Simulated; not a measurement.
Start of a relaxation of monoclinic HfO2 with Zn and one O vacancy, 48 sites, prepared with a machine-learned potential:

```yaml
crystal:
  lattice:
    - [10.32305, 0.00000, 0.00000]
    - [0.00000, 10.42402, 0.00000]
    - [-0.89830, 0.00000, 5.27654]
  atoms:
    - { symbol: Zn, position: [0.12163, 0.21221, 0.67603] }
    - { symbol: Hf, position: [0.13740, 0.73362, 0.71466] }
    - { symbol: Hf, position: [0.64478, 0.22707, 0.71322] }
    - { symbol: Hf, position: [0.63921, 0.73236, 0.70463] }
    - { symbol: Hf, position: [0.36920, 0.25929, 0.31850] }
    - { symbol: Hf, position: [0.36262, 0.77492, 0.29803] }
    - { symbol: Hf, position: [0.86688, 0.27140, 0.29779] }
    - { symbol: Hf, position: [0.85973, 0.77311, 0.29406] }
    - { symbol: Hf, position: [0.37257, 0.48550, 0.77295] }
    - { symbol: Hf, position: [0.35974, 0.98489, 0.79373] }
    - { symbol: Hf, position: [0.86594, 0.47617, 0.79471] }
    - { symbol: Hf, position: [0.86623, 0.97994, 0.79798] }
    - { symbol: Hf, position: [0.13782, 0.02572, 0.20139] }
    - { symbol: Hf, position: [0.13270, 0.53207, 0.22161] }
    - { symbol: Hf, position: [0.63865, 0.02024, 0.20393] }
    - { symbol: Hf, position: [0.63664, 0.51961, 0.20980] }
    - { symbol: O, position: [0.03674, 0.07288, 0.84614] }
    - { symbol: O, position: [0.03531, 0.58686, 0.85417] }
    - { symbol: O, position: [0.53408, 0.08756, 0.85044] }
    - { symbol: O, position: [0.53557, 0.58678, 0.84499] }
    - { symbol: O, position: [0.44247, 0.41110, 0.12899] }
    - { symbol: O, position: [0.46621, 0.91541, 0.15207] }
    - { symbol: O, position: [0.96947, 0.41513, 0.15225] }
    - { symbol: O, position: [0.96620, 0.90976, 0.15404] }
    - { symbol: O, position: [0.47457, 0.33761, 0.65395] }
    - { symbol: O, position: [0.46642, 0.83828, 0.65088] }
    - { symbol: O, position: [0.96521, 0.33775, 0.64814] }
    - { symbol: O, position: [0.96209, 0.83192, 0.65455] }
    - { symbol: O, position: [0.02709, 0.15952, 0.32619] }
    - { symbol: O, position: [0.03137, 0.66512, 0.35930] }
    - { symbol: O, position: [0.53957, 0.16181, 0.35596] }
    - { symbol: O, position: [0.53021, 0.65938, 0.34919] }
    - { symbol: O, position: [0.22855, 0.87001, 0.97831] }
    - { symbol: O, position: [0.72642, 0.37272, 0.97690] }
    - { symbol: O, position: [0.72435, 0.87097, 0.97476] }
    - { symbol: O, position: [0.27803, 0.13681, 0.03003] }
    - { symbol: O, position: [0.27298, 0.62093, 0.02759] }
    - { symbol: O, position: [0.77430, 0.12773, 0.02549] }
    - { symbol: O, position: [0.77169, 0.62754, 0.03387] }
    - { symbol: O, position: [0.27779, 0.12062, 0.52138] }
    - { symbol: O, position: [0.27399, 0.63155, 0.53002] }
    - { symbol: O, position: [0.77778, 0.12086, 0.52810] }
    - { symbol: O, position: [0.77220, 0.61968, 0.52857] }
    - { symbol: O, position: [0.23616, 0.38997, 0.45433] }
    - { symbol: O, position: [0.22389, 0.87968, 0.47630] }
    - { symbol: O, position: [0.72024, 0.37792, 0.47101] }
    - { symbol: O, position: [0.72268, 0.87663, 0.47244] }
```

These are PBE (plane waves to 420 eV, PAW) values and carry that method's errors. Scalar-relativistic, without spin–orbit coupling. Its k-point mesh 2×2×4, Fermi–Dirac width 0.01 eV.

Held fixed: nothing of the cell; free forces relaxed under 0.03 eV/Å.

Problem. What does it relax into, and how much energy is released?

Solution. The energy falls by 0.110 eV, and the end has space group P1.

```yaml
crystal:
  lattice:
    - [10.35569, 0.00478, -0.04339]
    - [0.00483, 10.42272, 0.02714]
    - [-0.92332, 0.01332, 5.29954]
  atoms:
    - { symbol: Zn, position: [0.11999, 0.21010, 0.68913] }
    - { symbol: Hf, position: [0.13857, 0.73272, 0.71742] }
    - { symbol: Hf, position: [0.64596, 0.22644, 0.71394] }
    - { symbol: Hf, position: [0.64066, 0.73207, 0.70726] }
    - { symbol: Hf, position: [0.36812, 0.25882, 0.31356] }
    - { symbol: Hf, position: [0.36176, 0.77455, 0.29353] }
    - { symbol: Hf, position: [0.86746, 0.27106, 0.29705] }
    - { symbol: Hf, position: [0.85832, 0.77243, 0.29521] }
    - { symbol: Hf, position: [0.37421, 0.48449, 0.76552] }
    - { symbol: Hf, position: [0.36094, 0.98284, 0.78802] }
    - { symbol: Hf, position: [0.86577, 0.47488, 0.79238] }
    - { symbol: Hf, position: [0.86594, 0.97791, 0.79791] }
    - { symbol: Hf, position: [0.13634, 0.02632, 0.20546] }
    - { symbol: Hf, position: [0.13154, 0.53310, 0.22415] }
    - { symbol: Hf, position: [0.63949, 0.02101, 0.20707] }
    - { symbol: Hf, position: [0.63619, 0.51950, 0.21059] }
    - { symbol: O, position: [0.03408, 0.07200, 0.84923] }
    - { symbol: O, position: [0.03385, 0.58684, 0.85791] }
    - { symbol: O, position: [0.53347, 0.08924, 0.85208] }
    - { symbol: O, position: [0.53520, 0.58763, 0.84549] }
    - { symbol: O, position: [0.44038, 0.40977, 0.11879] }
    - { symbol: O, position: [0.46653, 0.91645, 0.15087] }
    - { symbol: O, position: [0.97179, 0.41319, 0.15095] }
    - { symbol: O, position: [0.96612, 0.91021, 0.15980] }
    - { symbol: O, position: [0.47930, 0.34143, 0.64493] }
    - { symbol: O, position: [0.46752, 0.83932, 0.64807] }
    - { symbol: O, position: [0.96820, 0.33817, 0.65157] }
    - { symbol: O, position: [0.96184, 0.82983, 0.65797] }
    - { symbol: O, position: [0.02888, 0.16008, 0.33501] }
    - { symbol: O, position: [0.02935, 0.66395, 0.36395] }
    - { symbol: O, position: [0.53950, 0.16163, 0.35731] }
    - { symbol: O, position: [0.52911, 0.65899, 0.34928] }
    - { symbol: O, position: [0.22821, 0.87216, 0.97930] }
    - { symbol: O, position: [0.72672, 0.37202, 0.97975] }
    - { symbol: O, position: [0.72279, 0.87075, 0.97877] }
    - { symbol: O, position: [0.27055, 0.14857, 0.01683] }
    - { symbol: O, position: [0.27157, 0.62195, 0.02476] }
    - { symbol: O, position: [0.77608, 0.12783, 0.02569] }
    - { symbol: O, position: [0.77098, 0.62779, 0.03277] }
    - { symbol: O, position: [0.28243, 0.11775, 0.51338] }
    - { symbol: O, position: [0.27413, 0.63166, 0.52852] }
    - { symbol: O, position: [0.77872, 0.11969, 0.52610] }
    - { symbol: O, position: [0.77185, 0.61898, 0.52675] }
    - { symbol: O, position: [0.23727, 0.38961, 0.45157] }
    - { symbol: O, position: [0.22272, 0.87898, 0.47843] }
    - { symbol: O, position: [0.72316, 0.37749, 0.47345] }
    - { symbol: O, position: [0.72185, 0.87644, 0.47586] }
```
